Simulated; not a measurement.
Output of an unnamed-code run (abridged):

```
WARN dft: RAYON_NUM_THREADS=1 ignored (pool sized by the plan → 1); use --threads N
basis.fft_grid_basis auto: the FFT boxes are laid along the combinations [[1, 0, -1], [0, 1, -1], [0, 0, 1]] of the cell's own vectors, 3.027, 3.027 and 5.968 …
Pseudopotentials: kind: paw
Pseudopotential: Cu, paw, valence charge 19
Pseudopotential: Cr, paw, valence charge 14
Pseudopotential: O, paw, valence charge 6
Crystal: 4 atoms, lattice volume = 45.282 Å³
Basis set: ecut = 420 eV, 859 PW (Γ), FFT grids on a1−a3, a2−a3, a3, exchange–correlation on 48×48×80 points (8 copies of the dense FFT grid, shifted against one another)
Bands: 29, of which v1, the nominal top of the filled ones, is band 23 counted from 1 (22 counted from 0)
Symmetry: 12 space group operations
Space group: R-3m (ITA 166), of the structure as read, at distance tolerance 3.6e-5 Å
Magnetic group: BNS 166.97 (UNI 1327), of the structure as read, at distance tolerance 3.6e-5 Å
k-points: 85 of 729
Initial density: superposition of atomic densities (chi_scale 0.1, normalization cell, long waves kept (reshape's long-wave potential 0.28 eV rms))
Starting moments: Σ|m| = 3 μB on 1 of 4 sites
Initial wavefunctions: pseudopotential atomic-orbital guess
Eigensolver: davidson
Functional: x = pbe(κ = 0.804, μ = 0.2195149727645171), c = pbe(β = 0.06672455060314922)
iter 1 solved again at ethr=2.64e-3 eV; its pass at ethr=3.10e-3 eV (dr2=1.19e0 eV) is discarded
SCF iter   1: F=—  HF=-11135.036872 eV  |F-HF|=—  |Δ(HF+E_count)|=         —  Δρ=5.12e-2 (↑4.70e-2 ↓5.12e-2)  dr2=1.19e0  dr2_m=6.21e-1  M=3.000 μB ∫|m|=3.486 μB  β_m=1.00  ethr=2.64e-3  ⟨swp⟩=1.0  Hψ=22240  notcnv=0
all-band conjugate gradients solve this SCF's bands
preconditioner: auto → none
SCF iter   2: F=—  HF=-11135.697419 eV  |F-HF|=—  |Δ(HF+E_count)|=   6.61e-1  Δρ=3.75e-2 (↑3.75e-2 ↓2.50e-2)  dr2=7.78e-1  dr2_m=4.54e-2  M=3.001 μB ∫|m|=3.644 μB  β_m=1.00  ethr=2.64e-3  ⟨swp⟩=2.7  Hψ=9271  notcnv=0  defer=11
SCF iter   3: F=—  HF=-11135.969033 eV  |F-HF|=—  |Δ(HF+E_count)|=   2.72e-1  Δρ=2.04e-2 (↑2.04e-2 ↓1.36e-2)  dr2=2.33e-1  dr2_m=1.84e-2  M=3.000 μB ∫|m|=3.489 μB  β_m=0.30  ethr=1.73e-3  ⟨swp⟩=2.0  Hψ=8048  notcnv=0  defer=122
   [... lines left out ...]
SCF iter  19: F=—  HF=-11136.473882 eV  |F-HF|=—  |Δ(HF+E_count)|=   1.70e-4  S|Δr|=   4.25e-7  Δρ=1.25e-4 (↑1.25e-4 ↓1.17e-4)  dr2=5.28e-6  dr2_m=4.14e-6  M=3.000 μB ∫|m|=3.280 μB  β_m=0.49  ethr=1.94e-8  ⟨swp⟩=3.0  Hψ=10110  notcnv=0  defer=140
SCF iter  20: F=—  HF=-11136.473887 eV  |F-HF|=—  |Δ(HF+E_count)|=   4.50e-6  S|Δr|=   4.90e-7  Δρ=1.85e-4 (↑1.85e-4 ↓7.70e-5)  dr2=2.18e-5  dr2_m=2.80e-6  M=3.000 μB ∫|m|=3.279 μB  β_m=0.21  ethr=1.17e-8  ⟨swp⟩=2.0  Hψ=8630  notcnv=0  defer=140  recentre
SCF iter  21: F=—  HF=-11136.473884 eV  |F-HF|=—  |Δ(HF+E_count)|=   2.81e-6  S|Δr|=   2.94e-7  Δρ=4.71e-5 (↑4.37e-5 ↓4.71e-5)  dr2=7.39e-9  dr2_m=8.55e-7  M=3.000 μB ∫|m|=3.279 μB  β_m=0.37  ethr=2.22e-10  ⟨swp⟩=6.3  Hψ=21104  notcnv=0
SCF iter  22: F=-11136.473884 eV  HF=-11136.473884 eV  |F-HF|=2.45e-9  |Δ(HF+E_count)|=   7.93e-7  S|Δr|=   7.41e-8  Δρ=3.92e-6 (↑3.92e-6 ↓1.90e-6)  dr2=7.99e-9  dr2_m=1.23e-9  M=3.000 μB ∫|m|=3.278 μB  ethr=1.64e-11  ⟨swp⟩=5.0  Hψ=18621  notcnv=0
SCF 1 converged in 22 iterations: F = -11136.473884 eV  dr2 = 7.99e-9
Stability not checked (fill_not_monotonic)
SCF converged after 22 iterations
Magnetization: 3.0000 μB (24.0000 up, 21.0000 down)
Absolute magnetization: 3.2796 μB (∫|ρ↑−ρ↓|, with the PAW one-centre terms)
Spin contamination: 0.0451 ħ² per cell (⟨S²⟩ above its minimum at these occupations)
Per-site moments (μB) at R_I (Å): [(-0.018986161015433732, 0.752825865577501), (2.5501024018952574, 0.8364339342342483), (-0.05080092400080819, 0.7528258655775013), (-0.0508009240008082, 0.752825865577501)]
Free energy (F): -11136.473884 eV
F+E_penalty+E_count: -11136.473887 eV  (lagrangian_ev)
Harris-Foulkes:  -11136.473884 eV  (|F-HF|=2.45e-9)
Internal energy: -11136.473885 eV  (E = F + TS)
E sigma→0 (E₀):  -11136.473884 eV
Entropy (-TS):   0.000000 eV (0.000 meV/atom)
Fermi energy:    11.648497 eV
Step filling:    the computed levels leave a gap of 1.3724 eV = 6.9 smearing widths
--- Per-component energies (eV) ---
  E_band       = -705.413515
  E_kinetic    = 894.293856
  E_local      = -7388.030003  (includes V_loc(G=0)·N_el)
  E_nonlocal   = 1046.470555
  E_hartree    = 3132.450457
  E_xc         = -324.517657
  E_vxc        = -414.465611  (∫ρ·V_xc dr)
  E_hubbard    = 1.934838  (on-site DFT+U / exact-exchange correction)
  E_vhub       = -4.173314  (the Hubbard potential's part of the band-sum identity)
  E_paw        = -3363.736058  (= ΣΔE_a)
  E_vpaw       = -1104.414212  (= ΣTr[D̂ρ^β])
  E_aug_tail   = 0.002961  (compensation charges beyond the density's cutoff)
  E_ewald      = -5135.342834
  E_smearing   = 0.000000  (= −TS)
  E_closure    = -0.000000  (closes the sum)
  E_count      = -0.000002  (occupations off the electron count; not in F)
  Σ components = -11136.473884   (vs F -11136.473884, Δ=0.00e0)
   [... lines left out ...]
        0.322225       0.000000       0.000000
        0.000000       0.322225       0.000000
        0.000000       0.000000       2.729634
  P = ⅓ Tr σ = 1.1247 GPa (11.247 kbar)
  The stress holds the Pulay correction. Without it, at fixed plane waves, as pw.x and ABINIT print it: P = 0.7280 GPa
--- Band table (eV; the first three rows and the last of 170) ---
  k-point 0 ↑: bands = ["-100.6679", "-62.4975", "-58.2332", "-57.9598", "-57.9598", "-33.8052", "-33.7627", "-33.7627", "-8.8261", "-7.4151", "2.6193", "5.3429", "5.3429", "7.3141", "7.3722", "7.8341", "7.8341", "8.4491", "8.4491", "8.7229", [...]
  k-point 1 ↑: bands = ["-100.6673", "-62.4951", "-58.2331", "-57.9610", "-57.9601", "-33.8023", "-33.7804", "-33.7666", "-8.7131", "-7.4153", "2.8063", "5.0182", "5.4695", "7.0161", "7.4872", "7.5189", "7.6890", "8.5770", "8.6403", "8.7747", [...]
  k-point 2 ↑: bands = ["-100.6659", "-62.4897", "-58.2328", "-57.9639", "-57.9608", "-33.8243", "-33.7947", "-33.7764", "-8.4147", "-7.4227", "3.3137", "4.4730", "5.8072", "6.0448", "6.9678", "7.4401", "7.9926", "8.6052", "8.7783", "8.8509", [...]
  k-point 84 ↓: bands = ["-100.6908", "-59.3638", "-58.2680", "-57.9833", "-57.9824", "-30.7368", "-30.7214", "-30.6728", "-8.5311", "-7.6757", "4.9660", "5.1853", "6.4729", "6.6885", "7.3170", "7.5911", "7.7953", "9.1973", "9.2946", "10.0927", [...]
Occupation matrices written to occupation_matrices
```

The structure:

```
CELL_PARAMETERS angstrom
      1.51347     0.87380     5.70679
     -1.51347     0.87380     5.70679
      0.00000    -1.74760     5.70679
ATOMIC_POSITIONS crystal
  Cu 0.00000 0.00000 0.00000
  Cr 0.50000 0.50000 0.50000
  O  0.10660 0.10660 0.10660
  O  0.89340 0.89340 0.89340
```
Moments meant for the start (each program seeds them in its own way; μB, in the order of the atoms Cu Cr O O): 0.0 3.0 0.0 0.0.

Problem. What input produced this log?

Solution. Other spellings and defaults could give the same log, and not every line can be read from it. The input that was run (DFT, PBE+U, plane waves, PAW files):

Unnamed-code input:
```yaml
crystal:
  lattice:
    - [1.51346700, 0.87380100, 5.70679300]
    - [-1.51346700, 0.87380100, 5.70679300]
    - [0.00000000, -1.74760100, 5.70679300]
  atoms:
    - { symbol: Cu, position: [0.00000000, 0.00000000, 0.00000000] }
    - { symbol: Cr, position: [0.50000000, 0.50000000, 0.50000000], spin: 3.0 }
    - { symbol: O, position: [0.10660000, 0.10660000, 0.10660000] }
    - { symbol: O, position: [0.89340000, 0.89340000, 0.89340000] }
basis:
  ecutwfc: 420.0
kpoints:
  mp_grid: { grid: [9, 9, 9] }
hamiltonian:
  xc: pbe
  pseudopotentials: { paw: { folder: ./paw }, kind: paw }
  hubbard:
    sites:
      - { species: Cr, l: d, u_eff: 3.7 }
    projectors: ortho-atomic
magnetization:
  spin_polarized: true
scf:
  occupations: { method: cold, width: 0.2 }
output:
  forces: true
  eigenvalues: true
  stress: true
```

The starting cell was generated: these elements placed on a structure prototype, without a prior relaxation; it need not be a known phase or ordering of this composition. Its lattice was rescaled by a random factor within 2.5 % of one. With one magnetic atom in the cell only a parallel order is possible. With U or open f shells several self-consistent states can exist. The unnamed code's pressure includes its estimate of the finite-basis (Pulay) stress.

The unnamed code is a program for electronic structure.
